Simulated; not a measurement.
Here is the system:

```xyz
2
Lattice="0.0557 2.2345 2.2345 2.2345 0.0557 2.2345 2.2345 2.2345 0.0557" Properties=species:S:1:pos:R:3 pbc="T T T"
Al     0.0066     0.0066     0.0066
N      1.1246     1.1246     1.1246
```

Computed with r2SCAN with spin-orbit coupling, rigid bands (plane waves, PAW). Condition of this run: uniaxial stress along [111] of -13.5 GPa (compression positive) (the target of the relaxation). Geometry: cell and atoms relaxed with PBEsol, then loaded as said.

Q: What conductivity effective mass do dilute electrons have at 300 K?

A: 0.38 mₑ.

Q: What conductivity effective mass do dilute holes have at 300 K, taken from the conductivity averaged over all directions?

A: 1.29 mₑ. The load makes the holes strongly anisotropic: they are heavier along [111] and lighter across it.

Q: And the band gap?

A: 3.78 eV at this level; semilocal functionals usually fall short of the measured gap.

Rigid bands, one relaxation time for all states, no polarons. Geometry: cell and atoms relaxed with PBEsol.

AlN under load (space group R3m) is not the form stable at room temperature and pressure; it is a metastable, high-pressure, high- or low-temperature or hypothetical form.
